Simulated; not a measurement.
The structure below was relaxed with PBEsol, no spin-orbit coupling.

```
CELL_PARAMETERS angstrom
      7.55754     0.00000     0.00000
      0.00000     7.55754     0.00000
      0.00000     0.00000     5.57072
ATOMIC_POSITIONS crystal
  K  0.50000 0.00000 0.00000
  K  0.50000 0.50000 0.50000
  Cs 0.00000 0.00000 0.50000
  K  0.00000 0.50000 0.00000
```

**Question.** Find the space group and the Wyckoff positions.

**Answer.** Space group P4/mmm (No. 123); a = b = 7.5575 Å, c = 5.5707 Å, α = β = γ = 90.00°

```
atom  site  symmetry       x       y       z
----  ----  --------  ------  ------  ------
K       2f      mmm.  0.0000  0.5000  0.0000
K       1d     4/mmm  0.5000  0.5000  0.5000
Cs      1b     4/mmm  0.0000  0.0000  0.5000
```

**Question.** Describe the coordination.

**Answer.** The crystal has 4 atoms in its conventional cell. Lattice parameters: a = b = 7.5575 Å, c = 5.5707 Å, α = β = γ = 90.00°. K1 sees 4 K at 4.694 Å and 4 Cs at 4.694 Å (cubic). K2 has 8 K at 4.694 Å and 4 Cs at 5.344 Å. Cs is coordinated by 8 K at 4.694 Å and 4 K at 5.344 Å and 2 Cs at 5.571 Å. (Neighbours: up to the widest gap in distance over summed covalent radii, below 1.35, at either atom.)

These are small ordered cells, not random alloys; other orderings at the same x differ. Relaxations can't break the symmetry they start with, and stability was not tested.
